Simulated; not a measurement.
Start from SnTe in the rock salt structure (space group Fm-3m, No. 225; a = 6.409 Å). Axes: x, y, z lie along the cube axes.

Method: PBE, spin-orbit coupling left out.

Strains are applied to the cell and any free atomic positions relax.

One change was made to it. Results:

The band gap goes from 0.05 eV to zero; the energy goes up by 0.3 meV/atom; the shortest interatomic distance decreases by 0.016 Å to 3.189 Å; the pressure (mean of the normal stresses, compression positive) goes from zero to 0.2 GPa.

Name the change that was made.
(A) uniaxial strain ε_zz = +0.50 %
(B) uniaxial strain ε_zz = +1.00 %
(C) uniaxial strain ε_zz = −2.00 %
(D) uniaxial strain ε_zz = −0.50 %
(E) uniaxial strain ε_zz = −1.00 %

D, uniaxial strain ε_zz = −0.50 %. For comparison, the shortest interatomic distance in the other runs: uniaxial strain ε_zz = −1.00 % gives 3.173 Å; uniaxial strain ε_zz = +1.00 % gives 3.205 Å; uniaxial strain ε_zz = +0.50 % gives 3.205 Å; uniaxial strain ε_zz = −2.00 % gives 3.141 Å.

With Te present, leaving out spin-orbit coupling can change the band edges. No phonon test of stability was made. All final runs are without spin polarisation. Gaps under 0.05 eV, about the width of the smearing, are given as zero. The zero or small gap of SnTe can change with the level of theory.
